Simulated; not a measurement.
Here is the system:

End structure of W on a Ni site (middle of the slab) in a 3x3 cell of the 1x1 (111) surface of fcc Ni, ferromagnetic:

```
CELL_PARAMETERS angstrom
      7.46572     0.00000     0.00000
     -3.73286     6.46550     0.00000
      0.00000     0.00000    25.50000
ATOMIC_POSITIONS crystal
  Ni 0.11111 0.22222 0.38155
  Ni 0.11111 0.55556 0.38155
  Ni 0.11111 0.88889 0.38155
  Ni 0.44444 0.22222 0.38155
  Ni 0.44444 0.55556 0.38155
  Ni 0.44444 0.88889 0.38155
  Ni 0.77778 0.22222 0.38155
  Ni 0.77778 0.55556 0.38155
  Ni 0.77778 0.88889 0.38155
  W  0.22222 0.11111 0.46030
  Ni 0.22267 0.44578 0.46121
  Ni 0.22267 0.77689 0.46121
  Ni 0.55644 0.11066 0.46121
  Ni 0.55644 0.44578 0.46121
  Ni 0.55556 0.77778 0.46104
  Ni 0.88755 0.11066 0.46121
  Ni 0.88889 0.44444 0.46054
  Ni 0.88755 0.77689 0.46121
  Ni 0.99794 0.99897 0.54165
  Ni 0.99966 0.33367 0.54098
  Ni 0.99966 0.66599 0.54098
  Ni 0.33436 0.99897 0.54165
  Ni 0.33436 0.33539 0.54165
  Ni 0.33418 0.66709 0.54159
  Ni 0.66624 0.99915 0.54159
  Ni 0.66734 0.33367 0.54098
  Ni 0.66624 0.66709 0.54159
  Ni 0.11092 0.22241 0.62011
  Ni 0.11119 0.55560 0.61974
  Ni 0.11092 0.88852 0.62011
  Ni 0.44482 0.22241 0.62011
  Ni 0.44507 0.55681 0.62108
  Ni 0.44507 0.88826 0.62108
  Ni 0.77774 0.22214 0.61974
  Ni 0.77774 0.55560 0.61974
  Ni 0.77652 0.88826 0.62108
```

Set-up: 36 atoms, 6.0 Å thick at the start (thin: gaps and levels are the slab's own); mesh 5x5x1; 0.1 eV smearing; dipole correction on; 9 atoms held, the rest relaxed; held to the start's symmetry, so lower structures may exist; spin-polarised, no spin-orbit, no U.

**Question.** Predict the formation energy against fcc Ni, ferromagnetic, bcc W from PBE.

**Answer.** -0.30 eV

**Question.** What is the computed change of the work function (PBE)?

**Answer.** 0.000 eV

**Question.** Estimate the work function of the top face that PBE returns for this input.

**Answer.** 5.08 eV

**Question.** Give the change of the step from the bottom to the top vacuum level, against the clean slab at the level PBE.

**Answer.** 0.031 eV
